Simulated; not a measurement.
**Carrier doping in CdGeAs2**

Consider CdGeAs2 in the chalcopyrite structure (space group I-42d, No. 122; a = 6.047 Å, c = 11.490 Å).

Carriers are added at fixed cell with a uniform background; the Fermi–Dirac width is that of 300 K.

Levels (PAW): PBE (420 eV, no spin-orbit coupling); r2SCAN (500 eV, scalar-relativistic without spin-orbit coupling).

The base cell above is that of PBE; each level relaxes its own structures.

Notes on the quantities. Fermi level from band edge: Fermi level relative to the doped band's edge (positive inside the band; to 0.05 eV).

```tsv
case	Fermi level from band edge, PBE	Fermi level from band edge, r2SCAN
electrons 3.0×10^21 cm⁻³	+1.00 eV	+1.30 eV
electrons 5.0×10^21 cm⁻³	+1.10 eV	+1.40 eV
holes 3.0×10^21 cm⁻³	+0.40 eV	+0.55 eV
holes 5.0×10^21 cm⁻³	+0.50 eV	+0.60 eV
holes 7.0×10^21 cm⁻³	+0.55 eV	+0.70 eV
```

PBE lies below r2SCAN in every row, by 0.10 eV to 0.30 eV. Band edges are read off the k-mesh (11×11×11 for the doped cells). In PBE the valence-band top lies between mesh points close to Γ and is missed, so the PBE values for holes are somewhat too small, and their difference from r2SCAN may come largely from this. The larger difference for electrons doesn't. They put the cases in the same order.

Carriers are added with a uniform compensating background; total energy and stress of such cells depend on the potential's zero and are not compared; many-body gap narrowing is missing at this level. Whether these cells are dynamically stable was not tested. The final runs are not spin-polarised.
